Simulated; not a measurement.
The decay constant κ of evanescent states in the gap governs leakage through a thin film.

```xyz
10
Lattice="5.1340 0.0000 0.0000 2.5670 4.4461 0.0000 2.5670 1.4820 4.6054" Properties=species:S:1:pos:R:3 pbc="T T T"
Li     7.7009     4.4461     3.9131
Li     2.5670     1.4820     1.6103
Ta     2.5670     1.4820     4.5979
Ta     5.1340     2.9641     2.2952
O      3.4853     2.7604     3.2492
O      5.7819     4.4937     3.2492
O      6.1347     1.6381     3.2492
O      4.2156     4.2425     0.9465
O      4.4860     1.5296     0.9465
O      6.7002     3.1202     0.9465
```

Space group of this cell: R3c. The cell is taken as given; by r2SCAN its mean pressure is -0.8 GPa.

Transport runs along the normal of the first two printed cell vectors, the (001) plane of the conventional cell.

The gap is the functional's own, uncorrected, and κ follows it; spin-orbit coupling is left out. Mid-gap values are interpolated between the computed energies.

Question: Compute, with r2SCAN, the band gap and the smallest decay constant κ at mid-gap.

Answer: Gap 4.34 eV on a 8×8×8 mesh; κ = 0.414 1/Å, at (0.083, 0.000) of the in-plane reciprocal vectors. At the zone centre, at the nearest computed energy, the slowest state has κ = 0.44 1/Å.
